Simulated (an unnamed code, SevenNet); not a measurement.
Formation enthalpy of fluorite NiSi2 at several levels of theory

No measured value is used here.

| level (code) | value (eV/atom) |
|---|---|
| SevenNet-l3i5 | -0.361 |
| LDA (unnamed code) | -0.468 |
| PBE (unnamed code) | -0.353 |
| PBE-D3(BJ) (unnamed code) | -0.432 |
| PBE-D4 (unnamed code) | -0.435 |
| rVV10 (unnamed code) | -0.242 |
| r²SCAN (unnamed code) | -0.352 |
| r²SCAN0 (unnamed code) | -0.356 |
| r²SCANh (unnamed code) | -0.364 |

The values are static-lattice energies relative to diamond-structure Si and fcc Ni. r²SCAN0, r²SCANh: NiSi2 was run without spin polarisation, the fcc Ni reference as a ferromagnet. Each level is taken at its own relaxed cell. The unnamed code's density-functional and Hartree–Fock values are scalar-relativistic unless marked +SOC, with PAW data made under PBE.

Machine-learned potentials (SevenNet-l3i5) are trained on DFT data: a solid inside that data is no test of them.

The unnamed code is a program for electronic structure.
